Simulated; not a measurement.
(ScN)6/(TaC)6 rock salt (001) superlattice on ScN

A (001) superlattice of 6 layers of ScN and 6 of TaC (both in the rock salt type), in-plane lattice that of ScN; the cell holds Sc6N6Ta6C6.

The numbers are results of PBE (plane waves to 420 eV, PAW), not measurements. Spin–orbit coupling is left out; the runs are not spin-polarised. Its k-point mesh 12×12×2, Fermi–Dirac width 0.05 eV.

- period = 26.88 Å
- in-plane lattice vector = 3.190 Å

```
CELL_PARAMETERS angstrom
      3.19008     0.00000     0.00000
      0.00000     3.19008     0.00000
      0.00000     0.00000    26.87980
ATOMIC_POSITIONS crystal
  Sc 0.00000 0.00000 0.00184
  N  0.50000 0.50000 0.99916
  Sc 0.50000 0.50000 0.08502
  N  0.00000 0.00000 0.08398
  Sc 0.00000 0.00000 0.16827
  N  0.50000 0.50000 0.16781
  Sc 0.50000 0.50000 0.25155
  N  0.00000 0.00000 0.25201
  Sc 0.00000 0.00000 0.33481
  N  0.50000 0.50000 0.33585
  Sc 0.50000 0.50000 0.41799
  N  0.00000 0.00000 0.42066
  Ta 0.00000 0.00000 0.50250
  C  0.50000 0.50000 0.50266
  Ta 0.50000 0.50000 0.58541
  C  0.00000 0.00000 0.58527
  Ta 0.00000 0.00000 0.66761
  C  0.50000 0.50000 0.66886
  Ta 0.50000 0.50000 0.75222
  C  0.00000 0.00000 0.75097
  Ta 0.00000 0.00000 0.83441
  C  0.50000 0.50000 0.83456
  Ta 0.50000 0.50000 0.91732
  C  0.00000 0.00000 0.91716
```
